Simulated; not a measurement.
# CdTe under a change: holes 1.0×10^21 cm⁻³

Base system: CdTe in the zinc blende structure (space group F-43m, No. 216; a = 6.618 Å).

Now apply this change: hole doping at 1.0×10^21 cm⁻³ (0.0725 per cell), with a uniform compensating background at fixed cell and a 300 K Fermi–Dirac width.

Method: plane-wave PAW DFT at the PBE level (unnamed code 420 eV), no spin-orbit coupling. Settings: 20×20×20 k-points, 0.0259 eV Fermi–Dirac smearing.

- Gap between the host's bands = 0.62 eV (base 0.59 eV)
- Gap character = direct at Γ (base direct at Γ)
- Valley order (the lowest conduction-band minima on the path, energy above the VBM, named in the base's zone) = Γ 0.62 eV; L along ⟨111⟩ 1.80 eV (base Γ 0.59 eV; L along ⟨111⟩ 1.76 eV)
- Fermi level relative to the doped band's edge (positive inside the band; to 0.05 eV) = +0.20 eV

Final structure:

```
CdTe
1.0
    0.00000     3.30902     3.30902
    3.30902     0.00000     3.30902
    3.30902     3.30902     0.00000
Te Cd
1 1
Direct
  0.75000   0.75000   0.75000
  0.00000   0.00000   0.00000
```
Cell charge +0.072465.

Charged cell with a jellium background: band edges are those of the host's band count, and energies are not comparable with the neutral cell. With Te present, leaving out spin-orbit coupling can shift gaps and masses markedly. Relaxations can't break the symmetry they start with, and stability was not tested.
